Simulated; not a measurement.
System: S vacancy in Ga2S3 (Cc) (charge state +2). Computed with PBE, PAW (plane waves to 420 eV).

80-site cell at the relaxed PBE lattice, the Γ point alone, smearing 0.01 eV, spin-restricted, no finite-size correction. Static, classical nuclei. The charge state is imposed; whether it is stable for some Fermi level was not computed. Forms of the defect that were not tried may lie lower. The start lies 0.54 eV above the lowest site run (PBE).

Barriers: single points on a 2×2×2 k-point mesh shifted by half a step at the bands' geometries (they differ from the bands' own by up to 0.07 eV, and are uncertain by about as much).

The step: a nearby S atom hops onto the vacant site (strongly reconstructed ends). Atoms about the jump, Cartesian Å from the middle of the jump, before and after:

```csv
atom,x0,y0,z0,x1,y1,z1
S1,0.72,1.61,0.30,-0.72,-1.61,-0.30
Ga2,1.58,0.16,-1.05,1.33,-1.56,-1.39
Ga3,-0.83,-1.54,2.96,-0.70,-1.61,2.11
Ga4,-0.85,2.77,-0.84,-1.27,3.28,-1.04
S5,-2.83,1.78,-0.12,-2.76,1.84,-0.18
S6,1.10,-0.32,3.05,1.09,-0.35,2.90
S7,1.10,-0.26,-3.20,1.03,-0.30,-3.36
S8,-2.74,-0.32,2.98,-2.61,-0.35,2.77
S9,-2.86,-0.35,-3.07,-2.90,-0.31,-3.05
Ga10,-2.64,1.96,2.20,-2.60,1.93,2.21
S11,2.95,-1.42,-0.12,2.89,-0.74,0.03
```

Task: Give the saddle-point geometry and the barrier.

Result: 
```tsv
atom	x	y	z
S1	-0.60	-0.16	-0.08
Ga2	1.32	-0.60	-1.01
Ga3	-0.72	-1.12	2.07
Ga4	-1.19	2.77	-0.83
S5	-3.07	1.80	-0.06
S6	1.22	-0.20	3.00
S7	1.16	-0.30	-3.25
S8	-2.71	-0.24	2.90
S9	-2.88	-0.34	-3.03
Ga10	-2.76	2.02	2.29
S11	3.09	-1.54	-0.04
```
It lies 0.55 eV above the start and 1.10 eV above the end. The program found a first-order saddle point.
